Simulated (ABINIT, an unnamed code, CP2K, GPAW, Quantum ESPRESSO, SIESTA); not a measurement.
# One structure in several programs: WS2 (P1, 6 atoms in the cell)

Self-consistent single point.

```
CELL_PARAMETERS angstrom
      3.18422     0.00000     0.00000
     -1.59211     2.75761     0.00000
      0.00000     0.00000    12.97828
ATOMIC_POSITIONS crystal
  W  0.33145 0.66297 0.24884
  W  0.66929 0.33883 0.75059
  S  0.33611 0.66783 0.63187
  S  0.67055 0.33755 0.36929
  S  0.66439 0.32919 0.12896
  S  0.32821 0.66362 0.87044
```

All programs got the same cell, k-point mesh and kind of occupations (some realise fixed ones as a very narrow smearing) (in the unnamed code's words: kpoints.mp_grid.grid = 6 6 2; scf.occupations.method = fixed); potentials, basis and cutoffs are each program's usual ones.

| code | model | pressure (GPa) | largest force (eV/Å) | gap on the mesh (eV) | k-points | cutoff |
|---|---|---|---|---|---|---|
| GPAW | PBE, GPAW PAW datasets PBE (gpaw-data 1.0.1) | 2.41 | 0.620 | 1.186 | 40 | 550 eV |
| Quantum ESPRESSO | PBE, SSSP 1.1.2 efficiency (PBE) pseudopotentials | 1.60 | 0.634 | 1.194 | 40 | 40 Ry |
| ABINIT | PBE, norm-conserving pseudopotentials (PseudoDojo nc-sr-05 PBE standard) | 2.41 | 0.606 | 1.194 | 40 | 37 Ha |
| SIESTA | GGA PBE, numerical atomic orbitals DZP, PseudoDojo PBE standard norm-conserving potentials (rewritten from UPF to PSML) | 3.23 | 0.946 | 1.187 | 46 | grid 350 Ry |
| CP2K | PBE, GPW, DZVP-MOLOPT-PBE-GTH basis, GTH-PBE potentials (POTENTIAL_UZH) | 2.04 | 0.602 | 1.190 | 40 | grid 500 Ry |
| unnamed code | PBE, default PAW files | 2.39 | 0.600 | 1.191 | 40 | 420 eV |

Size of the force on each atom (eV/Å): Sizes of forces hide their directions.

```csv
code,W1,W2,S3,S4,S5,S6
GPAW,0.252,0.457,0.620,0.295,0.293,0.447
Quantum ESPRESSO,0.252,0.457,0.634,0.304,0.306,0.459
ABINIT,0.251,0.454,0.606,0.286,0.280,0.436
SIESTA,0.249,0.453,0.946,0.553,0.604,0.723
CP2K,0.253,0.457,0.602,0.282,0.270,0.432
unnamed code,0.251,0.454,0.600,0.282,0.274,0.432
```

Gaps are read on the mesh.

The spread over the programs that give each value: pressure within 1.63 GPa; largest force within 0.346 eV/Å; gap on the mesh within 0.008 eV.

The starting cell comes from a database of computed structures (which also holds hypothetical and non-ambient phases and stackings), without a prior relaxation at this level. Its atoms were displaced at random from the sites of space group no. 194. On the unnamed code's run: Spin-orbit coupling is off.

Why do the programs differ, and what cannot be compared?

Differences of this kind can come from the potentials, where these differ, and from what each basis and cutoff leave unconverged. The zero of total energies and Fermi levels follows the potentials and each program's conventions, so they are not compared here. SIESTA and CP2K use small atom-centred bases, whose incompleteness enters pressures, forces and empty levels differently from a plane-wave cutoff. The unnamed code's pressure is given at a fixed set of plane waves, as the other plane-wave codes print theirs. The programs reduce the same mesh by symmetry to different extents, which changes the work and not the result. In the force vectors, SIESTA (by 0.340) lies more than 0.08 eV/Å from the median of the plane-wave programs.

Left out of this page: FLEUR (stopped by limits of time or memory).

The unnamed code is an electronic-structure program.

Keys are those of the unnamed code.
